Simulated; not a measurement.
(Sn,Ti)O2: SnTiO4

A 24-atom cell of (Sn,Ti)O2 started in the rutile structure, site fractions Sn 0.500, Ti 0.500, short-range order -1.00 among the nearest mixed sites of the first mixed sublattice (0 is random, a negative value favours unlike neighbours), space group Pmmn at the end, an ordered arrangement that its symmetry holds.

Level of theory: PBE (plane waves to 420 eV, PAW). No spin–orbit coupling; the runs are not spin-polarised. Its k-point mesh 4×4×4, Fermi–Dirac width 0.01 eV.

- volume per atom = 11.63 Å³
- O–Ti bonds (within 1.22 times the sum of covalent radii) = 1.989 Å on average, from 1.935 to 2.036 (24)
- O–Sn bonds (within 1.22 times the sum of covalent radii) = 2.084 Å on average, from 2.058 to 2.103 (24)
- PBE gap over the mesh and listed points off it = 1.72 eV

```yaml
crystal:
  lattice:
    - [4.73050, 4.73050, 0.00000]
    - [-4.73333, 4.73333, 0.00000]
    - [0.00000, 0.00000, 6.23513]
  atoms:
    - { symbol: Ti, position: [0.00000, 0.00000, 0.99733] }
    - { symbol: Sn, position: [0.00000, 0.00000, 0.50079] }
    - { symbol: Ti, position: [0.50000, 0.50000, 0.00267] }
    - { symbol: Sn, position: [0.50000, 0.50000, 0.49921] }
    - { symbol: Ti, position: [0.50000, 0.00000, 0.23977] }
    - { symbol: Sn, position: [0.50000, 0.00000, 0.75228] }
    - { symbol: Sn, position: [0.00000, 0.50000, 0.24772] }
    - { symbol: Ti, position: [0.00000, 0.50000, 0.76023] }
    - { symbol: O, position: [0.30161, 0.00000, 0.01394] }
    - { symbol: O, position: [0.30959, 0.00000, 0.48834] }
    - { symbol: O, position: [0.80161, 0.50000, 0.98606] }
    - { symbol: O, position: [0.80959, 0.50000, 0.51166] }
    - { symbol: O, position: [0.50000, 0.30408, 0.23569] }
    - { symbol: O, position: [0.50000, 0.30735, 0.76171] }
    - { symbol: O, position: [0.00000, 0.80735, 0.23829] }
    - { symbol: O, position: [0.00000, 0.80408, 0.76431] }
    - { symbol: O, position: [0.50000, 0.69592, 0.23569] }
    - { symbol: O, position: [0.50000, 0.69265, 0.76171] }
    - { symbol: O, position: [0.00000, 0.19265, 0.23829] }
    - { symbol: O, position: [0.00000, 0.19592, 0.76431] }
    - { symbol: O, position: [0.69839, 0.00000, 0.01394] }
    - { symbol: O, position: [0.69041, 0.00000, 0.48834] }
    - { symbol: O, position: [0.19839, 0.50000, 0.98606] }
    - { symbol: O, position: [0.19041, 0.50000, 0.51166] }
```
